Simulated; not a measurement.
## A computed series for GaSe: element substitutions

Start from GaSe in the beta-GaS type structure (space group P6_3/mmc, No. 194; a = 3.705 Å, c = 15.508 Å).

Each row replaces one element on all its sites; cell and atoms are relaxed.

Method: PBEsol-D3(BJ) (PAW, spin-orbit coupling left out).

Candidates:
(a) Ga → B
(b) Se → Os
(c) Ga → Cd

For the base:

- Volume per atom = 23.04 Å³

Question: Order them by volume per atom, lowest first.

Answer: (b) Se → Os (14.38 Å³), (a) Ga → B (15.20 Å³), (c) Ga → Cd (28.17 Å³)

A substituted structure can be a hypothetical phase: it was relaxed in the symmetry of its start and not tested for stability. Two of them kept the space group but lost the bonding of the GaS type: GaOs collapsed into a dense packing with Os–Os contacts, and in CdSe the metal–metal pairs broke, leaving each Cd bonded to four Se. No spin polarisation for GaOs.
